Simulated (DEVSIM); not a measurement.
Structure: Schottky contact on n-type In0.49Ga0.51P, at 350 K.

```tsv
layer (left to right)	material	thickness (μm)	Nd (cm⁻³)	τn (s)	τp (s)
1	In0.49Ga0.51P	0.610	3.1e16	7.3e-9	2.2e-10
```

Left contact: Schottky, work function 4.96 eV, emission velocity 3e6 cm/s. Right contact: ohmic. Voltage is applied to the left contact. Recombination: SRH at mid-gap, Auger. Mobility is constant in doping.

Constants are typed, rounded textbook-type inputs, not results; the design itself was drawn at random and stands for no fabricated device. Values at 300 K; Nc and Nv go as T^1.5, mobilities as T to minus their exponent, the gap by Varshni's rule with the affinity fixed.

```tsv
parameter	In0.49Ga0.51P
gap (eV)	1.89
affinity (eV)	4
permittivity	11.8
Nc (cm⁻³)	9e17
Nv (cm⁻³)	1.3e19
μn (cm²/Vs)	1500
μp (cm²/Vs)	80
T exponent of μn	1.66
T exponent of μp	2
Cn (cm⁶/s)	3e-30
Cp (cm⁶/s)	3e-30
Varshni α (eV/K)	0.0005
Varshni β (K)	250
```

Simulated with DEVSIM: 1D drift-diffusion, Boltzmann statistics, complete ionisation; no tunnelling, impact ionisation, image-force lowering or self-heating. Metal contacts follow the ideal Schottky-Mott rule: no Fermi-level pinning, no interface dipoles.

Task: Give the dark forward current.

Result: 
(V (V), J (A/cm²)): (0.05, 3.4e-8); (0.10, 2.1e-7); (0.15, 1.1e-6); (0.20, 6.0e-6); (0.25, 3.1e-5); (0.30, 0.00016); (0.35, 0.00086); (0.40, 0.0045); (0.45, 0.024); (0.50, 0.12); (0.55, 0.65); (0.60, 3.4); (0.65, 17); (0.70, 88); (0.75, 400); (0.80, 1400); (0.85, 3600)
